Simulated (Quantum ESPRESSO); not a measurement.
Output of a Quantum ESPRESSO run (abridged):

```
     Message from routine setup:
     using ibrav=0 with symmetry is DISCOURAGED, use correct ibrav instead
     G-vector sticks info
     --------------------
     sticks:   dense  smooth     PW     G-vecs:    dense   smooth      PW
     Sum        4403    3511   1049                81221    58099    9521

     bravais-lattice index     =            0
     lattice parameter (alat)  =      20.8541  a.u.
     unit-cell volume          =    1215.1078 (a.u.)^3
     number of atoms/cell      =            7
     number of atomic types    =            3
     number of electrons       =        62.00
     number of Kohn-Sham states=           37
     kinetic-energy cutoff     =      50.0000  Ry
     charge density cutoff     =     250.0000  Ry
     scf convergence threshold =      1.0E-10
     mixing beta               =       0.7000
     number of iterations used =            8  plain     mixing
     Exchange-correlation= SLA  PW   PSX  PSC
                           (   1   4  10   8   0   0   0)

     crystal axes: (cart. coord. in units of alat)
               a(1) = (  -0.186339   0.186339   0.964653 )
               a(2) = (   0.186339  -0.186339   0.964653 )
               a(3) = (   0.186339   0.186339  -0.964653 )

     reciprocal axes: (cart. coord. in units 2 pi/alat)
               b(1) = (  0.000000  2.683276  0.518321 )
               b(2) = (  2.683276  0.000000  0.518321 )
               b(3) = (  2.683276  2.683276  0.000000 )

     ./la_pbesol_v1.uspp.F.UPF
     Pseudo is Ultrasoft + core correction, Zval = 11.0
     Using radial grid of  995 points,  8 beta functions with:
     Q(r) pseudized with  8 coefficients,  rinner =    1.700   1.700   1.700
                                                       1.700   1.700   1.700
                                                       1.700

     ./zn_pbesol_v1.uspp.F.UPF
     Pseudo is Ultrasoft, Zval = 20.0
     Using radial grid of  943 points,  6 beta functions with:
     Q(r) pseudized with  8 coefficients,  rinner =    1.100   1.100   1.100
                                                       1.100   1.100

     ./as_pbesol_v1.uspp.F.UPF
     Pseudo is Ultrasoft + core correction, Zval =  5.0
     Using radial grid of  875 points,  6 beta functions with:
     Q(r) pseudized with  8 coefficients,  rinner =    1.300   1.300   1.300
                                                       1.300   1.300

     atomic species   valence    mass     pseudopotential
     La               11.00   138.90550     La( 1.00)
     Zn               20.00    65.38000     Zn( 1.00)
     As                5.00    74.92160     As( 1.00)

      8 Sym. Ops. (no inversion) found

   Cartesian axes

     site n.     atom                  positions (alat units)
         1        La     tau(   1) = (   0.0000000   0.0000000   1.6962650  )
         2        La     tau(   2) = (   0.0000000   0.0000000   0.2330409  )
         3        Zn     tau(   3) = (   0.1863394   0.0000000   0.4823265  )
         4        As     tau(   4) = (   0.1863394  -0.0000000   0.9636883  )
         5        As     tau(   5) = (   0.1863394   0.0000000   0.0009647  )
         6        As     tau(   6) = (   0.0000000   0.0000000   1.3042686  )
         7        As     tau(   7) = (   0.0000000   0.0000000   0.6250372  )

     number of k points=    18  Gaussian smearing, width (Ry)=  0.0073
                       cart. coord. in units 2pi/alat
        k(    1) = (   0.0000000   0.0000000   0.0000000), wk =   0.0160000
        k(    2) = (   0.5366553   0.5366553   0.0000000), wk =   0.0640000
        k(    3) = (   1.0733105   1.0733105   0.0000000), wk =   0.0640000
   [... 15 lines left out ...]

     Dense  grid:    81221 G-vectors     FFT dimensions: ( 108, 108, 108)

     Smooth grid:    58099 G-vectors     FFT dimensions: (  96,  96,  96)

     Initial potential from superposition of free atoms

     starting charge      61.9402, renormalised to      62.0000

     negative rho (up, down):  1.524E-01 0.000E+00

     Self-consistent Calculation

     iteration #  1     ecut=    50.00 Ry     beta= 0.70
     Davidson diagonalization with overlap
     ethr =  1.00E-02,  avg # of iterations =  1.9

     Threshold (ethr) on eigenvalues was too large:
     Diagonalizing with lowered threshold

     Davidson diagonalization with overlap
     ethr =  7.32E-04,  avg # of iterations =  1.7

     negative rho (up, down):  1.122E-01 0.000E+00

     total energy              =    -825.75502212 Ry
     estimated scf accuracy    <       0.45458179 Ry

     iteration #  2     ecut=    50.00 Ry     beta= 0.70
     Davidson diagonalization with overlap
     ethr =  7.33E-04,  avg # of iterations =  7.7

     negative rho (up, down):  1.157E-01 0.000E+00

     total energy              =    -825.79275033 Ry
     estimated scf accuracy    <       1.06600714 Ry

     iteration #  3     ecut=    50.00 Ry     beta= 0.70
     Davidson diagonalization with overlap
     ethr =  7.33E-04,  avg # of iterations =  4.1

     negative rho (up, down):  1.154E-01 0.000E+00

     total energy              =    -825.95783408 Ry
     estimated scf accuracy    <       0.26190926 Ry

   [... 8 blocks of this kind left out ...]

     iteration # 12     ecut=    50.00 Ry     beta= 0.70
     Davidson diagonalization with overlap
     ethr =  1.84E-11,  avg # of iterations =  3.8

     negative rho (up, down):  1.100E-01 0.000E+00

     total energy              =    -825.99792280 Ry
     estimated scf accuracy    <          7.1E-10 Ry

     iteration # 13     ecut=    50.00 Ry     beta= 0.70
     Davidson diagonalization with overlap
     ethr =  1.15E-12,  avg # of iterations =  7.6

     negative rho (up, down):  1.100E-01 0.000E+00

     End of self-consistent calculation

          k = 0.0000 0.0000 0.0000 (  7333 PWs)   bands (ev):

  -117.1328 -71.4667 -71.4405 -71.4405 -24.1005 -24.0992  -8.0332  -7.8857
    -7.6331  -7.6331  -7.5531  -7.5531  -3.6412  -1.9889  -1.4927   0.9144
     1.4941   1.4941   1.5559   1.6364   1.7004   4.5273   5.2024   5.5321
     5.5321   7.2275   7.2275   7.4838   7.7234   8.4282   8.4282   8.7046
     9.5389  10.1381  10.7590  10.7595  10.7782

          k = 0.5367 0.5367 0.0000 (  7242 PWs)   bands (ev):

  -117.1327 -71.4666 -71.4404 -71.4404 -24.0841 -24.0830  -7.9454  -7.8430
    -7.7938  -7.7765  -7.6867  -7.6845  -3.0676  -1.6753  -1.2611  -0.2187
     1.5090   1.5210   1.6002   1.6746   1.7257   4.3646   4.8957   5.2891
     6.3883   6.4731   7.2049   7.2791   7.4760   7.8932   8.1502   8.1887
    10.0597  10.1951  10.3347  10.5051  10.6788

   [... 16 blocks of this kind left out ...]

     the Fermi energy is     8.2357 ev

!    total energy              =    -825.99792280 Ry
     estimated scf accuracy    <          1.3E-11 Ry
     smearing contrib. (-TS)   =      -0.00081905 Ry
     internal energy E=F+TS    =    -825.99710375 Ry

     The total energy is F=E-TS. E is the sum of the following terms:
     one-electron contribution =    -576.99418689 Ry
     hartree contribution      =     311.75953569 Ry
     xc contribution           =    -264.38560136 Ry
     ewald contribution        =    -296.37685118 Ry

     convergence has been achieved in  13 iterations

     negative rho (up, down):  1.100E-01 0.000E+00

     Forces acting on atoms (cartesian axes, Ry/au):

     atom    1 type  1   force =     0.00000000    0.00000000    0.00849903
     atom    2 type  1   force =     0.00000000    0.00000000   -0.00849903
     atom    3 type  2   force =    -0.00000000    0.00000000   -0.00000000
     atom    4 type  3   force =     0.00000000    0.00000000   -0.00024896
     atom    5 type  3   force =     0.00000000    0.00000000    0.00024896
     atom    6 type  3   force =     0.00000000    0.00000000    0.00248632
     atom    7 type  3   force =     0.00000000    0.00000000   -0.00248632

     Total force =     0.012528     Total SCF correction =     0.000002

     negative rho (up, down):  1.100E-01 0.000E+00
          total   stress  (Ry/bohr**3)                   (kbar)     P=      -65.99
  -0.00043539  -0.00000000  -0.00000000          -64.05       -0.00       -0.00
  -0.00000000  -0.00043539   0.00000000           -0.00      -64.05        0.00
  -0.00000000   0.00000000  -0.00047500           -0.00        0.00      -69.88

   JOB DONE.
```

### Question
What input produced this log?

### Answer
Other spellings and defaults could give the same log, and not every line can be read from it. The input that was run (DFT, PBEsol, plane waves, GBRV 1.5 ultrasoft (PBESOL) pseudopotentials):

```fortran
&control
 calculation = 'scf',
 prefix = 'la2znas4',
 outdir = './tmp',
 pseudo_dir = './',
 tprnfor = .true.,
 tstress = .true.,
/
&system
 ibrav = 0,
 nat = 7,
 ntyp = 3,
 ecutwfc = 50,
 ecutrho = 250,
 occupations = 'smearing',
 smearing = 'gaussian',
 degauss = 0.0073499,
/
&electrons
 conv_thr = 1.0d-10,
/
ATOMIC_SPECIES
La   138.9055  la_pbesol_v1.uspp.F.UPF
Zn    65.3800  zn_pbesol_v1.uspp.F.UPF
As    74.9216  as_pbesol_v1.uspp.F.UPF
CELL_PARAMETERS angstrom
  -2.0563510000     2.0563510000    10.6454430000
   2.0563510000    -2.0563510000    10.6454430000
   2.0563510000     2.0563510000   -10.6454430000
ATOMIC_POSITIONS crystal
La    0.8792100000    0.8792100000    0.0000000000
La    0.1207900000    0.1207900000    0.0000000000
Zn    0.2500000000    0.7500000000    0.5000000000
As    0.4995000000    0.9995000000    0.5000000000
As    0.0005000000    0.5005000000    0.5000000000
As    0.6760300000    0.6760300000    0.0000000000
As    0.3239700000    0.3239700000    0.0000000000
K_POINTS automatic
5 5 5  0 0 0
```

The starting cell comes from a database of computed structures (which also holds hypothetical and non-ambient phases and stackings), without a prior relaxation at this level. Its lattice was rescaled by a random factor within 2.5 % of one. With a pressure of about -7 GPa the cell is away from its equilibrium volume at this level.
